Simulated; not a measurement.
## Convergence study of the plane-wave cutoff for Y (P-3m1, 2 atoms in the cell)

```yaml
crystal:
  lattice:
    - [1.81953, -3.15151, 0.00000]
    - [1.81953, 3.15151, 0.00000]
    - [0.00000, 0.00000, 5.71281]
  atoms:
    - { symbol: Y, position: [0.33333, 0.66667, 0.25875] }
    - { symbol: Y, position: [0.66667, 0.33333, 0.75000] }
```

Computed with PBE (plane waves, PAW).

Base settings: basis.ecutwfc = 420 eV; kpoints.mp_grid.grid = 10 10 6; hamiltonian.xc = pbe; hamiltonian.pseudopotentials = {kind: paw} (the program's default PAW files); scf.occupations.method = gaussian; scf.occupations.width = 0.1 eV.

The second cell is the first with its lattice scaled by 0.98.

The mesh stays at the base's, so the ladder's end is converged at best in this setting alone.

The first pressure column holds the program's estimate of the finite-basis (Pulay) stress, which hides part of the cutoff error; the other is without it.

Only quantities that move along the ladder and can be compared are tabulated.

The count of work is k-points × plane waves × bands × iterations; it is no time. 

The starting cell has typed, rounded lattice constants, without a prior relaxation at this level. Its lattice was rescaled by up to half a per cent. One atom was moved a little off its site on purpose.

```tsv
basis.ecutwfc	free energy less the last step's (meV/atom)	energy of the compressed cell less the first (meV/atom)	pressure (GPa)	pressure without the Pulay estimate (GPa)	largest difference of a force vector from the last step's (eV/Å)	count of work / last
145 eV	4941.30	32.97	0.46	-81.31	0.034	0.055
170 eV	2026.98	18.08	0.02	-40.91	0.010	0.066
190 eV	956.50	20.85	0.18	-22.61	0.011	0.082
210 eV	438.00	17.32	0.07	-12.05	0.002	0.092
230 eV	190.27	16.27	0.12	-6.03	0.000	0.11
250 eV	76.66	18.04	0.19	-2.78	0.002	0.12
295 eV	8.01	16.96	0.09	-0.32	0.000	0.16
335 eV	0.81	17.21	0.11	0.06	0.000	0.20
380 eV	0.31	17.21	0.11	0.11	0.000	0.23
420 eV	0.24	17.21	0.11	0.11	0.000	0.26
460 eV	0.13	17.21	0.11	0.11	0.000	0.31
505 eV	0.06	17.20	0.11	0.11	0.000	0.36
565 eV	0.03	17.20	0.11	0.11	0.000	0.41
630 eV	0.02	17.20	0.11	0.11	0.000	0.49
735 eV	0.01	17.20	0.11	0.11	0.000	0.62
840 eV	0.01	17.20	0.11	0.11	0.000	0.76
1010 eV	0.00	17.20	0.11	0.11	0.000	1.0
```

Coarsest basis.ecutwfc that holds the pressure without the Pulay estimate within 1 GPa of the last step, with all finer ones: 295 eV, at 0.16 of the last step's count of work; the step before is off by 2.9 GPa.

Coarsest basis.ecutwfc that holds the free energy within 0.5 meV/atom of the last step, with all finer ones: 380 eV, at 0.23 of the last step's count of work; the step before is off by 0.81 meV/atom.

Coarsest basis.ecutwfc that holds the energy of the compressed cell less the first within 0.5 meV/atom of the last step, with all finer ones: 295 eV, at 0.16 of the last step's count of work; the step before is off by 0.83 meV/atom.

The energy difference between the two cells stays within 1 meV/atom of the last step's from 210 eV on, the total only from 335 eV on: much of the error is common to both cells and cancels.

At the lowest cutoff the pressure without the Pulay estimate lies 81.4 GPa under the last step's, the usual sign of Pulay stress in an incomplete plane-wave basis.

Keys are those of the program.
